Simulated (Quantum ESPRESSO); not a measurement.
## Quantum ESPRESSO run on CoSn2 (I4/mcm, 6 atoms in the cell): self-consistent single point

Method of the run: PBEsol, PSlibrary PAW (PBE) pseudopotentials (plane waves; Quantum ESPRESSO).

The input file:

```fortran
&CONTROL
  calculation = 'scf',
  prefix = 'scf',
  outdir = './work',
  pseudo_dir = './',
  tprnfor = .true.,
  tstress = .true.,
/
&SYSTEM
  ibrav = 7,
  A = 6.30446000,
  C = 5.45052000,
  nat = 6,
  ntyp = 2,
  ecutwfc = 55,
  ecutrho = 330,
  occupations = 'smearing',
  smearing = 'marzari-vanderbilt',
  degauss = 0.0036749,
  input_dft = 'pbesol',
/
&ELECTRONS
  conv_thr = 1e-10,
  mixing_beta = 0.5,
/
ATOMIC_SPECIES
Co    58.9332  Co.pbe-n-kjpaw_psl.1.0.0.UPF
Sn   118.7100  Sn.pbe-dn-kjpaw_psl.1.0.0.UPF
ATOMIC_POSITIONS {crystal}
Co    0.00000000    0.25000000    0.25000000
Co    0.00000000    0.75000000    0.75000000
Sn   -0.50000000    0.33337000    0.16663000
Sn   -0.50000000    0.66663000    0.83337000
Sn   -0.16674000    0.83337000    0.33337000
Sn   -0.83326000    0.16663000    0.66663000
K_POINTS {automatic}
5 5 5  0 0 0
```

Output, abridged:

```
     file Co.pbe-n-kjpaw_psl.1.0.0.UPF: wavefunction(s)  4S 3D renormalized
     file Sn.pbe-dn-kjpaw_psl.1.0.0.UPF: wavefunction(s)  5S 5P 4D renormalized
     G-vector sticks info
     --------------------
     sticks:   dense  smooth     PW     G-vecs:    dense   smooth      PW
     Sum        2471    1649    475                74065    40261    6289

     bravais-lattice index     =            7
     lattice parameter (alat)  =      11.9137  a.u.
     unit-cell volume          =     730.9713 (a.u.)^3
     number of atoms/cell      =            6
     number of atomic types    =            2
     number of electrons       =        74.00
     number of Kohn-Sham states=           44
     kinetic-energy cutoff     =      55.0000  Ry
     charge density cutoff     =     330.0000  Ry
     scf convergence threshold =      1.0E-10
     mixing beta               =       0.5000
     number of iterations used =            8  plain     mixing
     Exchange-correlation= PBESOL
                           (   1   4  10   8   0   0   0)

     crystal axes: (cart. coord. in units of alat)
               a(1) = (   0.500000  -0.500000   0.432275 )
               a(2) = (   0.500000   0.500000   0.432275 )
               a(3) = (  -0.500000  -0.500000   0.432275 )

     reciprocal axes: (cart. coord. in units 2 pi/alat)
               b(1) = (  1.000000 -1.000000  0.000000 )
               b(2) = (  0.000000  1.000000  1.156671 )
               b(3) = ( -1.000000  0.000000  1.156671 )

     ./Co.pbe-n-kjpaw_psl.1.0.0.UPF
     Pseudo is Projector augmented-wave + core cor, Zval =  9.0
     Shape of augmentation charge: PSQ
     Using radial grid of 1193 points,  6 beta functions with:
     Q(r) pseudized with 0 coefficients

     ./Sn.pbe-dn-kjpaw_psl.1.0.0.UPF
     Pseudo is Projector augmented-wave + core cor, Zval = 14.0
     Shape of augmentation charge: PSQ
     Using radial grid of 1243 points,  6 beta functions with:
     Q(r) pseudized with 0 coefficients

     atomic species   valence    mass     pseudopotential
     Co                9.00    58.93320     Co( 1.00)
     Sn               14.00   118.71000     Sn( 1.00)

     16 Sym. Ops., with inversion, found ( 8 have fractional translation)

   Cartesian axes

     site n.     atom                  positions (alat units)
         1        Co     tau(   1) = (   0.0000000   0.0000000   0.2161375  )
         2        Co     tau(   2) = (   0.0000000   0.0000000   0.6484124  )
         3        Sn     tau(   3) = (  -0.1666300   0.3333700   0.0000000  )
         4        Sn     tau(   4) = (  -0.3333700   0.1666300   0.4322749  )
         5        Sn     tau(   5) = (   0.1666300   0.3333700   0.4322749  )
         6        Sn     tau(   6) = (  -0.6666300   0.1666300  -0.0000000  )

     number of k points=    18  Marzari-Vanderbilt smearing, width (Ry)=  0.0037
                       cart. coord. in units 2pi/alat
        k(    1) = (   0.0000000   0.0000000   0.0000000), wk =   0.0160000
        k(    2) = (  -0.2000000   0.0000000   0.2313343), wk =   0.1280000
        k(    3) = (  -0.4000000   0.0000000   0.4626685), wk =   0.1280000
   [... 15 lines left out ...]

     Dense  grid:    74065 G-vectors     FFT dimensions: (  60,  60,  60)

     Smooth grid:    40261 G-vectors     FFT dimensions: (  48,  48,  48)

     Initial potential from superposition of free atoms

     starting charge      73.9940, renormalised to      74.0000

     Self-consistent Calculation

     iteration #  1     ecut=    55.00 Ry     beta= 0.50
     Davidson diagonalization with overlap
     ethr =  1.00E-02,  avg # of iterations =  2.4

     total energy              =   -2063.16493413 Ry
     estimated scf accuracy    <       4.03079746 Ry

     iteration #  2     ecut=    55.00 Ry     beta= 0.50
     Davidson diagonalization with overlap
     ethr =  5.45E-03,  avg # of iterations =  6.6

     total energy              =   -2061.16434597 Ry
     estimated scf accuracy    <      71.02428614 Ry

     iteration #  3     ecut=    55.00 Ry     beta= 0.50
     Davidson diagonalization with overlap
     ethr =  5.45E-03,  avg # of iterations =  4.9

     total energy              =   -2065.71391211 Ry
     estimated scf accuracy    <       0.15109966 Ry

   [... 12 blocks of this kind left out ...]

     iteration # 16     ecut=    55.00 Ry     beta= 0.50
     Davidson diagonalization with overlap
     ethr =  5.62E-12,  avg # of iterations =  4.8

     total energy              =   -2065.70016358 Ry
     estimated scf accuracy    <          2.4E-09 Ry

     iteration # 17     ecut=    55.00 Ry     beta= 0.50
     Davidson diagonalization with overlap
     ethr =  3.20E-12,  avg # of iterations =  2.0

     End of self-consistent calculation

          k = 0.0000 0.0000 0.0000 (  5037 PWs)   bands (ev):

    -7.2919  -7.2589  -7.2410  -7.2362  -7.2362  -7.2353  -7.2059  -7.2025
    -7.2025  -7.1526  -7.1414  -7.0840  -7.0840  -7.0779  -7.0661  -7.0661
    -7.0621  -7.0054  -7.0054  -7.0034   2.0181   7.9391   8.9508   8.9508
    10.6260  10.6260  10.9330  11.2878  11.6951  11.6951  11.8190  11.8638
    12.3606  12.9400  13.1501  13.1560  13.6476  13.6476  14.6901  14.7035
    14.7035  14.9436  16.8252  19.1748

          k =-0.2000 0.0000 0.2313 (  5028 PWs)   bands (ev):

    -7.3076  -7.2963  -7.2786  -7.2497  -7.2317  -7.2085  -7.2061  -7.1803
    -7.1654  -7.1497  -7.1128  -7.1082  -7.0922  -7.0727  -7.0716  -7.0538
    -7.0440  -7.0283  -7.0031  -6.9906   2.3935   7.5004   7.7866   8.3842
     9.8021  10.2264  11.0027  11.3016  11.9322  12.0311  12.2115  12.3944
    12.9329  13.2176  13.2832  13.4463  13.6270  13.9053  14.7850  15.2690
    15.3603  16.1809  17.4058  18.2003

   [... 16 blocks of this kind left out ...]

     the Fermi energy is    14.1528 ev

!    total energy              =   -2065.70016358 Ry
     estimated scf accuracy    <          9.3E-11 Ry
     smearing contrib. (-TS)   =      -0.00001103 Ry
     internal energy E=F+TS    =   -2065.70015255 Ry

     The total energy is F=E-TS. E is the sum of the following terms:
     one-electron contribution =    -151.80199960 Ry
     hartree contribution      =     154.92063243 Ry
     xc contribution           =    -256.03058501 Ry
     ewald contribution        =    -540.29721810 Ry
     one-center paw contrib.   =   -1272.49098226 Ry

     convergence has been achieved in  17 iterations

     Forces acting on atoms (cartesian axes, Ry/au):

     atom    1 type  1   force =     0.00000000   -0.00000000   -0.00000000
     atom    2 type  1   force =     0.00000000    0.00000000    0.00000000
     atom    3 type  2   force =    -0.00059278   -0.00059278   -0.00000000
     atom    4 type  2   force =     0.00059278    0.00059278    0.00000000
     atom    5 type  2   force =     0.00059278   -0.00059278    0.00000000
     atom    6 type  2   force =    -0.00059278    0.00059278   -0.00000000

     Total force =     0.001677     Total SCF correction =     0.000034

          total   stress  (Ry/bohr**3)                   (kbar)     P=      -34.19
  -0.00018217  -0.00000000   0.00000000          -26.80       -0.00        0.00
  -0.00000000  -0.00018217   0.00000000           -0.00      -26.80        0.00
   0.00000000   0.00000000  -0.00033297            0.00        0.00      -48.98

   JOB DONE.
```

The run converged in 17 iterations.

The starting cell comes from a database of computed structures (which also holds hypothetical and non-ambient phases and stackings), without a prior relaxation at this level. Spin polarisation is off. With a pressure of about -3 GPa the cell is away from its equilibrium volume at this level.

Cost on one core of a shared machine: roughly 3 min.
